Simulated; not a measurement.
## (Al,Mg,Zr)N: Al14MgZrN16

A 32-atom cell of (Al,Mg,Zr)N started in the wurtzite structure, site fractions Al 0.875, Mg 0.062, Zr 0.062, short-range order -0.10 in the first shell of the mixed sites (0 is random, a negative value favours unlike neighbours), space group P1 at the end.

Values marked by level come from PBE (plane waves to 420 eV, PAW); HSE06 (plane waves to 420 eV, PAW). Geometries and values that name no level are of the first. Scalar-relativistic, without spin–orbit coupling; PBE gaps are too small against experiment. Its k-point mesh 4×4×4, Fermi–Dirac width 0.01 eV. HSE06 ran on meshes of its own (3×3×3); its edges and gaps are taken over the mesh and over extra points off it, mostly where PBE has its edges.

- volume per atom: 11.06 Å³
- Al–N bonds: 1.913 Å on average, from 1.858 to 1.975 (56)
- N–Zr bonds: 2.250 Å on average, from 2.059 to 2.991 (5)
- Mg–N bonds: 2.067 Å on average, from 2.060 to 2.081 (4)
- check of the structure type: not passed: over a tenth of the atoms count other neighbours than the ideal type within 1.2 times their shortest bond (scaled by covalent radii), so no mixing enthalpy is given
- PBE gap over the mesh and listed points off it: 3.73 eV
- HSE06 gap (3×3×3 mesh): 5.02 eV

```yaml
crystal:
  lattice:
    - [-0.00188, -5.50757, -5.06111]
    - [-0.00011, 5.50357, -5.05679]
    - [6.35535, 0.00301, 5.06019]
  atoms:
    - { symbol: Al, position: [0.66015, 0.33511, 0.50153] }
    - { symbol: Al, position: [0.29733, 0.45757, 0.24216] }
    - { symbol: Al, position: [0.78969, 0.95443, 0.24994] }
    - { symbol: Al, position: [0.41926, 0.08325, 0.00003] }
    - { symbol: Al, position: [0.55147, 0.71325, 0.75239] }
    - { symbol: Al, position: [0.04363, 0.20680, 0.75531] }
    - { symbol: Al, position: [0.16624, 0.84499, 0.49901] }
    - { symbol: Mg, position: [0.91972, 0.58549, 0.00042] }
    - { symbol: Al, position: [0.20966, 0.03603, 0.24585] }
    - { symbol: Al, position: [0.82753, 0.16306, 0.99425] }
    - { symbol: Al, position: [0.33770, 0.66769, 0.00546] }
    - { symbol: Al, position: [0.95420, 0.79654, 0.75101] }
    - { symbol: Zr, position: [0.09041, 0.42338, 0.49887] }
    - { symbol: Al, position: [0.58066, 0.91616, 0.50037] }
    - { symbol: Al, position: [0.70049, 0.53996, 0.24560] }
    - { symbol: Al, position: [0.46476, 0.28825, 0.75784] }
    - { symbol: N, position: [0.47366, 0.14165, 0.50179] }
    - { symbol: N, position: [0.10359, 0.25753, 0.22973] }
    - { symbol: N, position: [0.59961, 0.76907, 0.25395] }
    - { symbol: N, position: [0.22571, 0.88797, 0.99588] }
    - { symbol: N, position: [0.37322, 0.52417, 0.76670] }
    - { symbol: N, position: [0.84582, 0.01834, 0.74870] }
    - { symbol: N, position: [0.96868, 0.66028, 0.49855] }
    - { symbol: N, position: [0.71783, 0.38095, 0.00518] }
    - { symbol: N, position: [0.51899, 0.34676, 0.25087] }
    - { symbol: N, position: [0.15896, 0.46904, 0.99721] }
    - { symbol: N, position: [0.64376, 0.97408, 0.00197] }
    - { symbol: N, position: [0.26734, 0.10017, 0.75205] }
    - { symbol: N, position: [0.38312, 0.72063, 0.49764] }
    - { symbol: N, position: [0.88400, 0.22148, 0.50208] }
    - { symbol: N, position: [0.02301, 0.87306, 0.26508] }
    - { symbol: N, position: [0.75981, 0.60284, 0.73258] }
```
